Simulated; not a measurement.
Band offset of CdSe/CdTe (001) on CdSe by the potential line-up, from a (001) superlattice of 7 double layers of CdSe and 7 of CdTe (both in the zinc blende type), in-plane lattice that of CdSe, to which CdTe is compressed both here and in the bulk cell that gives its edges; the cell holds Cd14Se7Te7 (CdSe held in this type, which need not be the stable form). Offsets are the edge of CdTe less that of CdSe.

Levels used, each named beside its values: PBE (plane waves to 420 eV, PAW); HSE06 (plane waves to 420 eV, PAW). Geometries and values that name no level are of the first. Spin–orbit coupling is left out; with elements this heavy it can move edges by tenths of an eV. Its k-point mesh 6×6×1, Fermi–Dirac width 0.01 eV. HSE06 ran on meshes of its own (5×5×3); its edges and gaps are taken over the mesh and over extra points off it, mostly where PBE has its edges.

```tsv
quantity (eV)	CdSe	CdTe
valence edge over the bulk's mean potential (HSE06)	-0.226	-0.108
conduction edge over the same (HSE06)	1.184	1.203
```

In the superlattice the mean electrostatic potential energy in CdTe lies +0.636 eV against that in CdSe (PBE).

Question: Work out the offsets and the type of alignment.

Answer: Valence: -0.108 − (-0.226) + (+0.636) = +0.75 eV. Conduction: 1.203 − (1.184) + (+0.636) = +0.65 eV. The junction is type II (staggered).
